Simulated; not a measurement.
A dielectric-response calculation of CdSe (F-43m, 2 atoms in the cell) with the program.

Computed with LDA (PW92), default PAW files made with PBE (plane waves).

```
CdSe
1.0
    0.00000     3.04013     3.04013
    3.04013     0.00000     3.04013
    3.04013     3.04013     0.00000
Cd Se
1 1
Cartesian
  0.00000   0.00000   0.00000
  1.52006   1.52006   1.52006
```

Reference input (self-consistent single point, DFT, LDA (PW92), plane waves, default PAW files made with PBE): basis.ecutwfc = 420 eV; kpoints.mp_grid.grid = 7 7 7; hamiltonian.xc = lda; hamiltonian.pseudopotentials = {kind: paw} (the program's default PAW files); scf.occupations.method = fermi_dirac; scf.occupations.width = 0.01 eV. This run's input differs from it in these lines:

Input:
```diff
@@ -10,3 +10,3 @@
 basis:
-  ecutwfc: 420.0
+  ecutwfc: 545.0
 kpoints:
@@ -17,7 +17,4 @@
 scf:
-  occupations: { method: fermi_dirac, width: 0.01 }
-output:
-  forces: true
-  eigenvalues: true
-  stress: true
+  occupations: { method: fixed }
+dielectric: {}
```

The program printed (abridged):

```
SCF iter   1: F=—  HF=-13502.232393 eV  |F-HF|=—  |Δ(HF+E_count)|=         —  Δρ=7.20e-3  dr2=2.29e-2  ethr=1.77e-3  ⟨swp⟩=4.9  Hψ=5260  notcnv=0  defer=124
all-band conjugate gradients solve this SCF's bands
preconditioner: auto → none
SCF iter   2: F=—  HF=-13502.225533 eV  |F-HF|=—  |Δ(HF+E_count)|=   6.86e-3  Δρ=2.46e-3  dr2=1.54e-3  ethr=6.36e-5  ⟨swp⟩=2.2  Hψ=2684  notcnv=0  defer=124
   [... lines left out ...]
SCF iter   5: F=—  HF=-13502.225166 eV  |F-HF|=—  |Δ(HF+E_count)|=   1.49e-5  Δρ=2.24e-5  dr2=2.99e-7  ethr=1.12e-7  ⟨swp⟩=2.0  Hψ=1922  notcnv=0
SCF iter   6: F=—  HF=-13502.225166 eV  |F-HF|=—  |Δ(HF+E_count)|=   1.31e-7  Δρ=8.52e-6  dr2=3.07e-8  ethr=8.31e-10  ⟨swp⟩=2.0  Hψ=2304  notcnv=0
SCF iter   7: F=—  HF=-13502.225166 eV  |F-HF|=—  |Δ(HF+E_count)|=   4.39e-9  Δρ=7.12e-7  dr2=1.77e-10  ethr=8.52e-11  ⟨swp⟩=2.0  Hψ=1603  notcnv=0
SCF iter   8: F=-13502.225166 eV  HF=-13502.225166 eV  |F-HF|=7.28e-12  |Δ(HF+E_count)|=  2.55e-11  Δρ=8.68e-8  dr2=2.48e-12  ethr=1.00e-12  ⟨swp⟩=3.5  Hψ=4074  notcnv=0
SCF 1 converged in 8 iterations: F = -13502.225166 eV  dr2 = 2.48e-12
DFPT response loops at Γ: preconditioner auto → none (the input reference at scf.mixing.eps_inf says where Resta's filter doesn't serve); β = 0.50 …
── the response to a field inside a basis, on 10×10×10 k-points: an SCF that follows is theirs, and a resumed run solves both again ──
Crystal: 2 atoms, lattice volume = 56.196 Å³
Bands: 19, of which v1, the nominal top of the filled ones, is band 18 counted from 1 (17 counted from 0)
k-points: 110
Initial density: handed on by an earlier stage of this run
Initial wavefunctions: pseudopotential atomic-orbital guess (no wavefunctions were taken with the density)
Eigensolver: Dense (110 Hₖ)
   [... lines left out ...]
Free energy (F): -13502.225166 eV
Fermi energy:    7.171177 eV
   [... lines left out ...]
        -0.00000    0.00000    2.26115
    site 1:
        -2.26115   -0.00000    0.00000
         0.00000   -2.26115   -0.00000
         0.00000   -0.00000   -2.26115
  Z* charge neutrality: 1.076e-3 e pre-enforcement
  solved inside a basis spanned on kpoints, on 10×10×10 k-points transformed towards the longest dipole …
```

The run converged in 12 iterations in all: 8 for the ground state on the input's mesh, and 4 for a second one on the response's mesh.

Summary of the result:
Free energy E − TS (on the zero of these files): -13502.2252 eV
Top of the valence band (on the code's own zero): 7.17 eV
Gap on the k-point mesh: 0.33 eV
ε∞ on the response's 10×10×10 k-points, which may be far from converged in small-gap cells (xx, yy, zz): 8.96, 8.96, 8.96
Born charges on the same 10×10×10 k-points (mean of the diagonal, e): Cd 2.26, Se -2.26

The starting cell has typed, rounded lattice constants, without a prior relaxation at this level. Its lattice was rescaled by up to half a per cent.

Cost on one core of a shared machine: roughly 40 s.
